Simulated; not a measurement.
Consider this model of alpha quartz, Si vacancy. The frame is taken from a snapshot of dynamics held at 1400 K (mean kinetic temperature of the stretch 1310 K), run with the CHGNet potential and a short-range wall. The name is that of the starting crystal, which the dynamics can distort; the cell is held at a set size, which can lie a per cent or two off the relaxed lattice, and any defect was built in by hand and is neutral. The stretch lasted under a few ps.

```xyz
71
Lattice="10.1692 0.0000 0.0000 0.0000 8.8068 0.0000 0.0000 0.0000 11.1583" Properties=species:S:1:pos:R:3 pbc="T T T"
Si     3.6437     2.1597     1.6088
Si     1.0120     1.9211    10.9516
Si     2.3985     8.8002     3.5726
O     10.0946     1.6053     0.9108
O      0.9348     3.4680     4.7382
O      3.2035     0.9457     2.5538
O      2.3671     2.2088     0.6991
O      1.8536     0.7926     4.8384
O      4.0425     3.2392     2.8093
Si     1.0979     6.7039     2.3527
Si     3.6895     6.7096     0.3359
Si     5.0236     4.2125     3.5873
O      2.3171     6.3399     1.3837
O      3.5722     7.7723     4.1415
O      1.1269     5.3006     2.9840
O     10.0984     6.6275     1.0774
O      4.4188     5.6218     3.9381
O      1.0122     8.1936     2.7958
Si     3.9874     2.3566     7.5671
Si     1.6017     2.2406     5.7824
Si     2.5632     8.8046     9.3128
O      0.1728     1.8676     6.7973
O      1.0020     3.5128    10.1659
O      3.2668     1.2638     8.6547
O      2.8023     2.8228     6.5293
O      1.2830     0.6141     9.9049
O      4.4446     3.6184     8.3698
Si     1.4558     6.6071     7.2376
Si     5.1510     4.6052     9.5276
O      2.6008     5.8738     6.2363
O      3.1903     7.8344    10.4258
O      0.9987     5.4076     8.2760
O      0.3305     7.1922     6.2218
O      3.9957     5.4926    10.4180
O      2.1494     7.8413     8.0009
Si     8.7590     2.0721     1.7940
Si     6.2153     2.0340     0.0144
Si     7.3445     8.6576     3.6892
O      5.0315     1.5941     0.9409
O      5.6590     3.4372     4.7340
O      8.3883     0.8306     2.7259
O      7.6414     2.2695     0.8068
O      6.5309     1.0011     4.5799
O      9.2061     3.3798     2.6219
Si     6.2942     6.6183     1.6502
Si     9.0623     6.7455     0.0981
Si     0.0400     4.2885     3.5689
O      7.6325     6.4785     0.6873
O      8.3699     7.7181     4.6434
O      6.1069     4.9141     2.4311
O      5.0476     7.3241     0.9827
O      9.2338     5.3158     4.5377
O      6.2598     7.7130     3.0359
Si     9.0412     2.2973     7.6649
Si     6.3500     2.2310     5.6712
Si     7.7205     0.0963     9.2673
O      5.1373     1.5588     6.6731
O      5.7781     3.4167    10.5206
O      8.9047     1.2715     8.9444
O      7.4743     2.4898     6.8088
O      6.5803     0.9087    10.0563
O      9.3236     3.8427     8.0487
Si     6.4821     6.6240     7.3484
Si     9.0895     6.5555     5.6096
Si    10.1427     4.5504     9.2220
O      8.0816     6.4551     6.7833
O      8.6224     8.1088    10.4113
O      6.1190     5.5613     8.6825
O      5.1688     6.3818     6.4743
O      9.3364     5.5918    10.1307
O      6.9707     8.0636     8.2050
```

All values below come from PBE, scalar-relativistic without spin-orbit coupling (plane waves to 420 eV, PAW). Sampling: a 2×2×2 Γ-centred mesh; Fermi-Dirac width 0.01 eV; collinear spin, started from moments on atoms next to the defect (it ended at a net 4.0 μB; no other start was tried, so the spin state can be metastable).

Problem. What static pressure (without the ions' kinetic part) does the frame have on this sampling and cutoff?

Solution. -0.42 GPa

Problem. Give the forces on the atoms.

Solution. 
```tsv
atom	Fx	Fy	Fz
Si1	1.22	-0.87	2.23
Si2	1.41	1.75	-1.65
Si3	0.44	0.84	-0.74
O4	-0.83	0.17	0.09
O5	0.38	-1.69	-0.04
O6	-0.64	-1.70	1.04
O7	-0.30	1.01	-1.63
O8	-0.55	2.73	2.51
O9	-1.30	-0.68	-2.20
Si10	-0.89	-0.20	-5.99
Si11	-3.31	-0.31	-0.92
Si12	0.52	1.39	-3.81
O13	5.83	1.30	-3.12
O14	-0.80	-0.30	0.51
O15	-0.87	-2.41	1.82
O16	6.66	0.27	7.80
O17	-0.86	2.14	0.69
O18	1.28	1.45	2.20
Si19	-0.14	-3.04	0.47
Si20	-6.66	-1.41	-3.40
Si21	1.10	-2.39	-2.67
O22	2.10	-0.08	-1.63
O23	-2.22	-1.40	-0.37
O24	2.33	1.62	-1.34
O25	1.73	0.67	1.14
O26	-3.77	3.06	3.28
O27	0.44	1.92	1.17
Si28	1.02	-0.66	0.64
Si29	-1.70	-1.44	0.16
O30	-0.12	-0.12	0.28
O31	0.56	0.64	0.49
O32	0.80	1.35	-0.63
O33	-1.09	-0.79	-0.36
O34	1.54	-1.44	0.07
O35	0.07	0.40	0.74
Si36	3.80	-1.93	1.45
Si37	2.42	-0.12	-1.29
Si38	3.09	1.88	2.14
O39	-1.50	-0.18	0.90
O40	2.81	-2.16	3.84
O41	-1.24	-2.00	1.58
O42	-4.17	1.43	-2.90
O43	0.86	0.02	0.18
O44	1.17	1.70	1.13
Si45	2.23	-1.60	3.98
Si46	-5.52	1.58	-8.22
Si47	-1.18	-0.85	4.30
O48	-5.03	-1.05	3.26
O49	-0.34	1.03	-0.81
O50	-0.31	2.43	-0.86
O51	-1.34	-0.84	-0.91
O52	0.56	-0.94	-0.25
O53	0.64	-1.99	-2.79
Si54	-1.19	0.01	-1.68
Si55	-1.82	-2.28	0.22
Si56	2.51	0.90	3.07
O57	-0.45	1.72	-0.05
O58	-0.18	2.71	-1.11
O59	-1.24	0.18	-1.78
O60	2.55	-0.10	0.10
O61	-1.39	0.73	0.68
O62	-1.39	-0.66	0.61
Si63	2.36	0.24	3.01
Si64	0.52	1.72	-3.61
Si65	2.67	-0.20	1.24
O66	-3.30	-1.77	2.22
O67	0.63	-0.31	-0.46
O68	1.06	1.08	-0.59
O69	0.38	0.57	-0.59
O70	-0.30	-0.69	-0.43
O71	-1.79	-2.03	-2.42
```
(forces in eV/Å)
